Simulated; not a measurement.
rock-salt BaO (1 1 1) on zinc-blende GaP (1 1 1) (film strained to the substrate, started from cuts of the bulks and a machine-learned relaxation; slabs Ga5P5 and Ba4O4, both on their 1:1 formulas)

A periodic stack without vacuum, rock-salt BaO (1 1 1) on zinc-blende GaP (1 1 1) (film strained to the substrate, started from cuts of the bulks and a machine-learned relaxation; slabs Ga5P5 and Ba4O4, both on their 1:1 formulas): substrate slab Ga5P5, film Ba4O4, surface cells [[0, 1], [-1, 0]] and [[0, -1], [1, 0]], film strained by -1.2 and -1.2 %, outermost planes Ga/P and O/Ba as cut, which need not be the usual terminations.

The start was prepared with a machine-learned potential, and the result is one local minimum, with the in-plane cell held and forces under 0.04 eV/Å; the film can end far from its bulk form.

Values marked by level come from PBE (plane waves to 420 eV, PAW); HSE06 (plane waves to 420 eV, PAW). Geometries and values that name no level are of the first. Spin–orbit coupling is left out; PBE gaps are too small against experiment. Its k-point mesh 7×7×1, Fermi–Dirac width 0.05 eV. HSE06 ran on meshes of its own (6×6×6, 3×3×5); its edges and gaps are taken over the mesh and over extra points off it, mostly where PBE has its edges.

- interface area = 13.1 Å²
- period = 29.01 Å
- heights between the nearest atoms of the two slabs at the two interfaces = 1.64 and 2.52 Å
- Ba–P contacts across the interfaces within 1.22 times the sum of covalent radii = 4, mean 3.75 Å
- Ba–Ga contacts across the interfaces within 1.22 times the sum of covalent radii = 3, mean 3.38 Å
- O–P contacts across the interfaces within 1.22 times the sum of covalent radii = 1, mean 1.64 Å
- two interfaces = unlike, so that offsets are their mean
- valence offset, film less substrate (PBE, at the middle of a substrate layer that carries a field) = -1.49 eV
- valence offset, film less substrate (HSE06 edges on the PBE line-up, at the middle of a substrate layer that carries a field) = -2.01 eV
- conduction offset (HSE06 edges on the PBE line-up, at the middle of a substrate layer that carries a field) = -1.04 eV
- spin-polarised check at this geometry = falls back to no moment
- slope of the mean potential energy in the substrate = -9.6 MV/cm × e

```yaml
crystal:
  lattice:
    - [3.89406, 0.00092, 0.04167]
    - [-1.94695, 3.37159, -0.08511]
    - [-0.33693, -1.67985, 29.04758]
  atoms:
    - { symbol: Ga, position: [0.16784, 0.93240, 0.04248] }
    - { symbol: Ga, position: [0.53908, 0.67375, 0.15489] }
    - { symbol: Ga, position: [0.90899, 0.41291, 0.26409] }
    - { symbol: Ga, position: [0.27904, 0.15208, 0.37356] }
    - { symbol: Ga, position: [0.65002, 0.89203, 0.48315] }
    - { symbol: P, position: [0.51165, 0.61963, 0.07349] }
    - { symbol: P, position: [0.88171, 0.35876, 0.18267] }
    - { symbol: P, position: [0.25181, 0.09816, 0.29222] }
    - { symbol: P, position: [0.62192, 0.83734, 0.40182] }
    - { symbol: P, position: [0.99301, 0.57764, 0.51173] }
    - { symbol: Ba, position: [0.36267, 0.31620, 0.62003] }
    - { symbol: Ba, position: [0.06651, 0.72444, 0.73249] }
    - { symbol: Ba, position: [0.77043, 0.13272, 0.84448] }
    - { symbol: Ba, position: [0.47301, 0.54078, 0.95558] }
    - { symbol: O, position: [0.01196, 0.61511, 0.56824] }
    - { symbol: O, position: [0.71350, 0.01728, 0.67172] }
    - { symbol: O, position: [0.41742, 0.42522, 0.78398] }
    - { symbol: O, position: [0.12131, 0.83358, 0.89625] }
```
